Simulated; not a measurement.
```yaml
crystal:
  lattice:
    - [4.18638, 0.00000, 0.00000]
    - [0.00000, 4.18638, 0.00000]
    - [0.00000, 0.00000, 34.02899]
  atoms:
    - { symbol: Pb, position: [0.00000, 0.00000, 0.01747] }
    - { symbol: O, position: [0.50000, 0.50000, 0.00593] }
    - { symbol: Zr, position: [0.50000, 0.50000, 0.06957] }
    - { symbol: O, position: [0.50000, 0.00000, 0.06434] }
    - { symbol: O, position: [0.00000, 0.50000, 0.06434] }
    - { symbol: Pb, position: [0.00000, 0.00000, 0.14066] }
    - { symbol: O, position: [0.50000, 0.50000, 0.12996] }
    - { symbol: Zr, position: [0.50000, 0.50000, 0.19399] }
    - { symbol: O, position: [0.50000, 0.00000, 0.18829] }
    - { symbol: O, position: [0.00000, 0.50000, 0.18829] }
    - { symbol: Pb, position: [0.00000, 0.00000, 0.26471] }
    - { symbol: O, position: [0.50000, 0.50000, 0.25418] }
    - { symbol: Zr, position: [0.50000, 0.50000, 0.31829] }
    - { symbol: O, position: [0.50000, 0.00000, 0.31253] }
    - { symbol: O, position: [0.00000, 0.50000, 0.31253] }
    - { symbol: Pb, position: [0.00000, 0.00000, 0.38920] }
    - { symbol: O, position: [0.50000, 0.50000, 0.37839] }
    - { symbol: Zr, position: [0.50000, 0.50000, 0.44322] }
    - { symbol: O, position: [0.50000, 0.00000, 0.43826] }
    - { symbol: O, position: [0.00000, 0.50000, 0.43826] }
    - { symbol: La, position: [0.00000, 0.00000, 0.51899] }
    - { symbol: O, position: [0.50000, 0.50000, 0.50178] }
    - { symbol: Sc, position: [0.50000, 0.50000, 0.56954] }
    - { symbol: O, position: [0.50000, 0.00000, 0.55760] }
    - { symbol: O, position: [0.00000, 0.50000, 0.55760] }
    - { symbol: La, position: [0.00000, 0.00000, 0.64605] }
    - { symbol: O, position: [0.50000, 0.50000, 0.62697] }
    - { symbol: Sc, position: [0.50000, 0.50000, 0.69561] }
    - { symbol: O, position: [0.50000, 0.00000, 0.68423] }
    - { symbol: O, position: [0.00000, 0.50000, 0.68423] }
    - { symbol: La, position: [0.00000, 0.00000, 0.77217] }
    - { symbol: O, position: [0.50000, 0.50000, 0.75304] }
    - { symbol: Sc, position: [0.50000, 0.50000, 0.82173] }
    - { symbol: O, position: [0.50000, 0.00000, 0.81034] }
    - { symbol: O, position: [0.00000, 0.50000, 0.81034] }
    - { symbol: La, position: [0.00000, 0.00000, 0.89794] }
    - { symbol: O, position: [0.50000, 0.50000, 0.87914] }
    - { symbol: Sc, position: [0.50000, 0.50000, 0.94714] }
    - { symbol: O, position: [0.50000, 0.00000, 0.93547] }
    - { symbol: O, position: [0.00000, 0.50000, 0.93547] }
```

Level of theory: PBE (plane waves to 420 eV, PAW). Scalar-relativistic, without spin–orbit coupling; with elements this heavy it can move edges by tenths of an eV. Its k-point mesh 9×9×1, Fermi–Dirac width 0.05 eV.

**Question.** This cell holds two materials in layers. Name them, give the strain of the one that is not at its own in-plane lattice, and say whether band offsets can be read from this cell.

**Answer.** A (001) superlattice of 4 unit cells of PbZrO3 and 4 of LaScO3 (both in the cubic perovskite type), in-plane lattice that of PbZrO3; the cell holds Pb4O24Zr4La4Sc4 (PbZrO3 and LaScO3 held in this type, which need not be the stable form; untilted, as the cell's symmetry holds it, where a distortion can lie lower; ending in P4mm with a mean c/a of 1.02, so no longer cubic).
strain of bulk LaScO3 held on this lattice, in plane and along the normal: +2.84 %, then -1.24 %
band offsets: not given, since the middle of a layer isn't like its bulk (the averaged potential bends, or planes rumple or pair)
